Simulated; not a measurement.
Functionals compared on a slab of composition AlN (6 atoms a cell, 4.3 Å from the lowest to the highest atom), a constructed model, named by its composition alone, at the in-plane lattice given, in the program (plane waves, PAW). The structure was relaxed with PBE; the other rows are single points on it. Cutoff 420 eV (500 eV for r2SCAN). HSE06 used the coarser mesh 6x6x1.

End structure:

```xyz
6
Lattice="3.2424 0.0000 0.0000 -1.6212 2.8080 0.0000 0.0000 0.0000 21.5000" Properties=species:S:1:pos:R:3 pbc="T T T"
Al     0.0000     1.8720     8.0890
N      1.6212     0.9360     7.9955
N      0.0000     1.8720    10.1698
Al     1.6212     0.9360    10.1701
Al     0.0000     1.8720    12.2513
N      1.6212     0.9360    12.3443
```

Set-up: 6 atoms; mesh 9x9x1; 0.025 eV smearing; dipole correction on; all atoms relaxed; start symmetry kept, larger cells not searched; no spin, no spin-orbit, no U. These notes are the PBE run's.

```tsv
functional	gap of the slab on its k-mesh (eV)	highest filled level below the top vacuum level (eV)	rough cost of the single point
PBE	3.44	5.46	–
r2SCAN	4.00	5.68	roughly 13 core-seconds
HSE06	4.64	6.21	roughly 63 core-seconds
```

The program is a code for electronic structure.
